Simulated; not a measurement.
Data:

```
PbS
1.0
    0.00000     3.30177     3.30177
    3.30177     0.00000     3.30177
    3.30177     3.30177     0.00000
S Pb
1 1
Cartesian
  4.95265   4.95265   4.95265
  0.00000   0.00000   0.00000
```

A single point on hypothetical zinc blende PbS with a change (pressure −1 GPa), its geometry relaxed with PBEsol.

The values are results of Kohn–Sham DFT with the PBEsol functional, run with PAW and 420 eV plane waves, with spin-orbit coupling, not measurements. Settings: 9×9×9 k-points, 0.05 eV Fermi–Dirac smearing.

**Question.** Predict the smallest direct gap.

**Answer.** The smallest direct gap is 1.08 eV.

Single points use the geometry relaxed with PBEsol. Load acts through the strain it causes; cell and atoms are relaxed under it. Whether these cells are dynamically stable was not tested. The cell was made from PbS in the zinc blende structure (space group F-43m, No. 216; a hypothetical phase, not in the database extracts checked) by this change: pressure −1 GPa.
